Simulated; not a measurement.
TlBr: response to strain

Start from TlBr in the CsCl type structure (space group Pm-3m, No. 221; a = 3.915 Å). Axes: x, y, z lie along the cube axes.

Strains are applied to the cell and any free atomic positions relax.

All numbers come from PBEsol (PAW, no SOC).

Notes on the quantities. energy relative to the base: free energy F.

```csv
uniaxial strain ε_zz (%),energy relative to the base (meV/atom)
-3,3.8
-2.5,2.6
-2,1.7
-1.5,0.9
-1,0.4
-0.5,?
0,0.0
```

Q: Fit ΔE = Aε² + Bε³ (ε in %) to the rows shown and predict the withheld row.

A: Least squares on the printed values gives A = 0.401 and B = -0.0069 meV/atom (largest residual 0.0 meV/atom); this predicts 0.1 meV/atom, and the run gives 0.1 meV/atom, in agreement.

No phonon test of stability was made.
